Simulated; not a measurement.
Take BaTiO$_{3}$ in the cubic perovskite structure (space group Pm-3m, No. 221; a = 3.970 Å) as the base.

Modification: Sn takes the place of Ti on all its sites; the structure is relaxed again.

Levels (PAW): PBEsol (420 eV, scalar-relativistic without spin-orbit coupling); r2SCAN (500 eV, no spin-orbit coupling); HSE06 (420 eV, no SOC).

One geometry, relaxed with PBEsol, under each level:

| level | band gap | lowest conduction level above the VBM at special points | pressure |
|---|---|---|---|
| PBEsol | 0.86 eV | Γ 0.86 eV; X 4.92 eV; R 5.18 eV; M 6.72 eV | 0.01 GPa |
| r2SCAN | ? | ? | ? |
| HSE06 | 2.60 eV | Γ 2.60 eV; X 6.86 eV; R 6.96 eV | – |

Give the withheld r2SCAN results.


- r2SCAN, band gap: 1.65 eV
- r2SCAN, lowest conduction level above the VBM at special points: Γ 1.65 eV; X 5.69 eV; R 6.00 eV; M 7.52 eV
- r2SCAN, pressure: 1.11 GPa

Single points use the geometry relaxed with PBEsol. Their cutoffs differ, which shifts pressures a little. The hybrid gap comes from the SCF mesh plus the semilocal run's edge points and a few special points and is an upper bound. Stability against distortions was not tested. All final runs are without spin polarisation. Many cubic perovskites are stable only at high temperature; tilts and polar distortions were not tested. This is not the structure that BaTiO3 has at room temperature and ambient pressure.
